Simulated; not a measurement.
Start from GaN in the wurtzite structure (space group P6_3mc, No. 186; a = 3.183 Å, c = 5.184 Å).

Level of theory: r2SCAN, no spin-orbit coupling.

One change was made to it. Results:

The volume per atom goes up by 8.88 Å³, from 11.37 Å³ to 20.25 Å³; the band gap falls by 0.61 eV to 1.74 eV.

### Question
Which change produced these results?
(A) N → P
(B) Ga → Ge
(C) N → C

### Answer
A, N → P. For comparison, the band gap in the other runs: Ga → Ge gives zero; N → C gives zero.

No phonon test of stability was made. As relaxed here, GeN and GaC are hypothetical phases, not in the database extracts checked. For GaP in this form, whether it has been made was not checked. The final runs are not spin-polarised. GeN changed shape or symmetry markedly on relaxing and may have left the parent's structure type. This is not the structure that GaP has at room temperature and ambient pressure.
